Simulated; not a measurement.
A run: InSe with a change (Se → O); r2SCAN+rVV10, no SOC.

Input:

Input:
```yaml
crystal:
  lattice:
    - [3.6774164398, 0, 0]
    - [-1.8387082199, 3.1847360571, 0]
    - [0, 0, 11.129004404]
  atoms:
    - { symbol: In, position: [0.3333333333, 0.6666666667, 0.6244821122] }
    - { symbol: In, position: [0.6666666667, 0.3333333333, 0.1244821122] }
    - { symbol: In, position: [0.6666666667, 0.3333333333, 0.3755178878] }
    - { symbol: In, position: [0.3333333333, 0.6666666667, 0.8755178878] }
    - { symbol: O, position: [0.3333333333, 0.6666666667, 0.0763656506] }
    - { symbol: O, position: [0.6666666667, 0.3333333333, 0.5763656506] }
    - { symbol: O, position: [0.6666666667, 0.3333333333, 0.9236343494] }
    - { symbol: O, position: [0.3333333333, 0.6666666667, 0.4236343494] }
basis: { ecutwfc: 500, ecutrho_ratio: 4, xc_grid: 4, fft_grid_basis: typed }
kpoints: { mp_grid: { grid: [10, 10, 3] } }
hamiltonian:
  xc: r2scan
  dispersion: rvv10
  pseudopotentials: { kind: paw }
scf: { occupations: { method: fermi_dirac, width: 0.05 }, convergence: { dr2_threshold: 0.0000000008 } }
output: { forces: true, stress: true }
checkpoint: { write: state.ck, write_every: 1000 }
```

Output (explanatory and most iteration lines left out):

```
Pseudopotential: In, paw, valence charge 13
Pseudopotential: O, paw, valence charge 6
Crystal: 8 atoms, lattice volume = 130.338 Å³
Basis set: ecut = 500 eV, 3341 PW (Γ), exchange–correlation on 108×108×360 points (64 copies of the dense FFT grid, shifted against one another)
Bands: 46, of which v1, the nominal top of the filled ones, is band 38 counted from 1 (37 counted from 0)
Symmetry: 24 space group operations
Space group: P63/mmc (ITA 194), of the structure as read, at distance tolerance 5.1e-5 Å
k-points: 28 of 300
Functional: x = r2scan, c = r2scan + rvv10(b = 11.95, C = 0.0093); τ floored in thin density (d = 2e-4 eV/Å³)
SCF iter   1: F=—  HF=-24714.096283 eV  |F-HF|=—  |Δ(HF+E_count)|=         —  Δρ=9.23e-3  dr2=7.91e-2  dr2_τ=2.09e-1  ethr=1.77e-3  ⟨swp⟩=6.7  Hψ=5061  notcnv=0  defer=4
SCF iter   2: F=—  HF=-24714.227736 eV  |F-HF|=—  |Δ(HF+E_count)|=   1.31e-1  Δρ=5.11e-3  dr2=2.16e-2  dr2_τ=1.09e-3  ethr=1.04e-4  ⟨swp⟩=2.4  Hψ=2738  notcnv=0  defer=81
SCF 1 converged in 10 iterations: F = -24714.227030 eV  dr2 = 2.18e-11
SCF converged after 10 iterations
Free energy (F): -24714.227030 eV
Internal energy: -24714.224860 eV  (E = F + TS)
E sigma→0 (E₀):  -24714.225945 eV
Entropy (-TS):   -0.002170 eV (-0.271 meV/atom)
Fermi energy:    9.108174 eV
--- Forces (eV/Å), atoms counted from 1 ---
  atom   1  In     0.00000000     0.00000000    -0.00075624
  atom   2  In     0.00000000    -0.00000000    -0.00075624
  atom   3  In     0.00000000    -0.00000000     0.00075624
  atom   4  In     0.00000000     0.00000000     0.00075624
  atom   5  O     -0.00000000    -0.00000000     0.00004327
  atom   6  O      0.00000000     0.00000000     0.00004327
  atom   7  O      0.00000000     0.00000000    -0.00004327
  atom   8  O     -0.00000000    -0.00000000    -0.00004327
--- Stress (GPa, compression-positive) ---
        0.008287       0.000000       0.000000
       -0.000000       0.008287       0.000000
        0.000000       0.000000      -0.002017
  P = ⅓ Tr σ = 0.0049 GPa (0.049 kbar)
```

No phonon test of stability was made. All final runs are without spin polarisation. The cell was made from InSe by this change: Se → O; the result is a hypothetical phase, not in the database extracts checked. InO changed shape or symmetry markedly on relaxing and may have left the parent's structure type.
